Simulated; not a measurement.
Reference: BaTiO3 (R3m), PBEsol, rigid bands (plane waves, PAW, scalar-relativistic); axes and stresses refer to this cell.

```yaml
crystal:
  lattice:
    - [2.81729, 1.62656, 2.30830]
    - [-2.81729, 1.62656, 2.30830]
    - [0.00000, -3.25312, 2.30830]
  atoms:
    - { symbol: Ba, position: [0.00038, 0.00038, 0.00038] }
    - { symbol: Ti, position: [0.51143, 0.51143, 0.51143] }
    - { symbol: O, position: [0.48852, 0.98222, 0.48852] }
    - { symbol: O, position: [0.48852, 0.48852, 0.98222] }
    - { symbol: O, position: [0.98222, 0.48852, 0.48852] }
```

The Seebeck coefficient, p-type 1e19 cm⁻³ comes out as 548 μV/K and the electron conductivity mass is 1.26 mₑ. The band gap is 2.32 eV.

### Question
Change: functional r2SCAN on the same cell. What happens to Seebeck coefficient, p-type 1e19 cm⁻³, electron conductivity mass, band gap?

### Answer
Seebeck coefficient, p-type 1e19 cm⁻³ moves little, to 549 μV/K; electron conductivity mass goes up to 1.35 mₑ; band gap increases to 2.72 eV.

Masses are for dilute carriers at 300 K, harmonic means over directions unless an axis is named. Seebeck coefficients are for the stated density at 300 K, with one relaxation time for all states and whether or not that doping can be reached. Spin-orbit coupling is left out unless a row names it. 

BaTiO3 (R3m) is not the form stable at room temperature and pressure; it is a metastable, high-pressure, high- or low-temperature or hypothetical form.
